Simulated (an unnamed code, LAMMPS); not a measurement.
# Nanocrystalline Al, 2 randomly turned grains in a cube of 2.53 nm, 910 atoms

Cell 24.75 × 24.75 × 24.75 Å, Al910, 910 atoms. Prepared with Mendelev's EAM (Al_mm.eam.fs) in LAMMPS: 60 ps at 500 K and cooling over 30 ps at zero pressure, scaled to the PBE lattice parameter, minimised. 

Calculation: PBE, support functions at accuracy medium on the grid of 420 eV (PAW; the unnamed code).

Basis: localised support functions (accuracy medium) on a full density matrix. k-points: zone centre alone; occupations: Fermi-Dirac, 0.10 eV; spin polarisation not allowed. Scalar-relativistic, no spin-orbit coupling.

```
Item                                                                                        Result
----------------------------------------  --------------------------------------------------------
coordination (neighbours within 3.337 Å)                                           100.0 % 12-fold
Al-Al bonds, mean ± spread                                                         2.869 ± 0.052 Å
pressure                                                                                 -0.37 GPa
cost of the final run                     around 2.8 core-hours (rough), 14 SCF iterations, 18 GiB
```
